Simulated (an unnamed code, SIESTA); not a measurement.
An unnamed-code input for a self-consistent single point of Te₂Pt (P1, 3 atoms in the cell) (DFT, PBE, plane waves, PAW files):

Unnamed-code input:
```yaml
crystal:
  lattice:
    - [4.035638, 0.000000, 0.000000]
    - [-2.017819, 3.494966, 0.000000]
    - [0.000000, 0.000000, 5.463100]
  atoms:
    - { symbol: Te, position: [0.663403, 0.324319, 0.732779] }
    - { symbol: Te, position: [0.336775, 0.671859, 0.257826] }
    - { symbol: Pt, position: [-0.000178, 0.003822, 0.009395] }
kpoints:
  mp_grid:
    grid: [9, 9, 6]
hamiltonian:
  xc: pbe
  pseudopotentials:
    paw: { folder: ./paw }
    kind: paw
scf:
  occupations:
    method: fermi_dirac
    width: 0.1
output:
  forces: true
  eigenvalues: true
  stress: true
```

### Question
Translate this input to SIESTA.

### Answer
One input that does it (others would too):

```
# files in the folder: Te.psml Pt.psml (PseudoDojo PBE standard)
SystemName  Te2Pt
SystemLabel Te2Pt

NumberOfAtoms                3
NumberOfSpecies              2
%block ChemicalSpeciesLabel
  1 52 Te
  2 78 Pt
%endblock ChemicalSpeciesLabel
LatticeConstant              1.0 Ang
%block LatticeVectors
     4.035638000    0.000000000    0.000000000
    -2.017819000    3.494966000    0.000000000
     0.000000000    0.000000000    5.463100000
%endblock LatticeVectors
AtomicCoordinatesFormat      Ang
%block AtomicCoordinatesAndAtomicSpecies
     2.022837316    1.133483878    4.003244955  1
     0.003412132    2.348124362    1.408529221  1
    -0.008430448    0.013357760    0.051325824  2
%endblock AtomicCoordinatesAndAtomicSpecies

XC.functional                GGA
XC.authors                   PBE
PAO.BasisSize                DZP
PAO.EnergyShift              0.01 Ry
MeshCutoff                   400 Ry
%block kgrid.MonkhorstPack
    9   0   0  0.0
    0   9   0  0.0
    0   0   6  0.0
%endblock kgrid.MonkhorstPack
OccupationFunction           FD
ElectronicTemperature        100.0 meV

MaxSCFIterations             150
SCF.Mixer.Method             Pulay
SCF.Mixer.Weight             0.1
SCF.Mixer.History            6
SCF.DM.Tolerance             1.0E-05
Diag.ParallelOverK           true
WriteForces                  true
Charge.Mulliken              end
```

Basis settings and potentials, where a program has them, do not carry over. This input uses DFT, GGA PBE, numerical atomic orbitals DZP, PseudoDojo PBE standard norm-conserving potentials (rewritten from UPF to PSML).

The starting cell comes from a database of computed structures (which also holds hypothetical and non-ambient phases and stackings), without a prior relaxation at this level. Its lattice was rescaled by a random factor within 2.5 % of one. For this run, on top of that: atoms moved at random.
